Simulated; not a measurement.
Take Ti2N in the anti-rutile structure (space group P4_2/mnm, No. 136; a = 4.902 Å, c = 3.003 Å) as the base. Axes: x, y, z lie along a, b, c of the conventional cell.

All numbers come from an electronic-structure code, PBEsol, PAW, cutoff 420 eV, spin-orbit coupling left out.

Base values:

| Property | Value |
|---|---|
| Shortest interatomic distance | 2.058 Å |
| Pressure | 0.0 GPa |
| Band gap | zero |

One thing is altered: a pure shear with ε_xz = ε_zx = 0.0047; the atoms relax in the strained cell.

### Question
Predict the new shortest interatomic distance, energy relative to the base, pressure and band gap.

### Answer
The shortest interatomic distance falls by 0.005 Å (2.058 Å → 2.053 Å); the energy rises by 0.5 meV/atom; the pressure (mean of the normal stresses, compression positive) is still 0.0 GPa; the band gap stays zero.

Without a gap, meshes like the base's 10×10×15 leave anisotropic stresses uncertain by several tenths of a GPa, and small strain energies with them. Whether these cells are dynamically stable was not tested. The final runs are not spin-polarised.
